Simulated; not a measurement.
## CuAu, response to strain

The reference is CuAu (space group P4/mmm, No. 123; relaxed with 0.1 eV smearing).

```
CuAu
1.0
    2.86941     0.00000     0.00000
    0.00000     2.86941     0.00000
    0.00000     0.00000     3.64523
Cu Au
1 1
Direct
  0.00000   0.00000   0.00000
  0.50000   0.50000   0.50000
```

Cartesian axes are those of the cell as printed.

Strains are applied to the cell and any free atomic positions relax.

Computed with plane-wave PAW DFT at the PBE level (unnamed code 420 eV), without spin-orbit coupling.

Notes on the quantities. energy relative to the base: free energy F.

| uniaxial strain ε_xx (%) | energy relative to the base (meV/atom) |
|---|---|
| -3 | 8.1 |
| -2.5 | 5.5 |
| -2 | 3.5 |
| -1.5 | 1.9 |
| -1 | 0.8 |
| -0.5 | ? |
| 0 | 0.0 |

**Question.** Fit ΔE = Aε² + Bε³ (ε in %) to the rows shown and predict the withheld row.

**Answer.** Least squares on the printed values gives A = 0.797 and B = -0.034 meV/atom (largest residual 0.0 meV/atom); this predicts 0.2 meV/atom, and the run gives 0.2 meV/atom, in agreement.

Whether these cells are dynamically stable was not tested. All final runs are without spin polarisation.
